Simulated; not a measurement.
End structure of the 2x1 (101) (indexed on the two-atom tetragonal cell) surface of TiAl (cut with top plane Al + Ti):

```yaml
crystal:
  lattice:
    - [5.65099, 0.00000, 0.00000]
    - [0.00000, 4.95231, 0.00000]
    - [0.00000, 0.00000, 26.00000]
  atoms:
    - { symbol: Al, position: [0.00000, 0.66085, 0.36361] }
    - { symbol: Al, position: [0.50000, 0.66085, 0.36361] }
    - { symbol: Ti, position: [0.25000, 0.16285, 0.36891] }
    - { symbol: Ti, position: [0.75000, 0.16285, 0.36891] }
    - { symbol: Al, position: [0.00000, 0.34787, 0.45491] }
    - { symbol: Al, position: [0.50000, 0.34787, 0.45491] }
    - { symbol: Ti, position: [0.25000, 0.84801, 0.45596] }
    - { symbol: Ti, position: [0.75000, 0.84801, 0.45596] }
    - { symbol: Al, position: [0.00000, 0.02552, 0.54338] }
    - { symbol: Al, position: [0.50000, 0.02552, 0.54338] }
    - { symbol: Ti, position: [0.25000, 0.52511, 0.54242] }
    - { symbol: Ti, position: [0.75000, 0.52511, 0.54242] }
    - { symbol: Al, position: [0.00000, 0.71341, 0.63346] }
    - { symbol: Al, position: [0.50000, 0.71341, 0.63346] }
    - { symbol: Ti, position: [0.25000, 0.21092, 0.62837] }
    - { symbol: Ti, position: [0.75000, 0.21092, 0.62837] }
```

Model: 16-atom slab, 7.1 Å thick at the start (thin: gaps and levels are the slab's own), 5x6x1 mesh, Fermi-Dirac 0.1 eV, dipole correction, 8 atoms held, the rest relaxed; start symmetry kept, larger cells not searched; no spin, no spin-orbit, no U.

**Question.** What is the computed work function of the top face (PBE with D3(BJ) dispersion)?

**Answer.** 4.30 eV
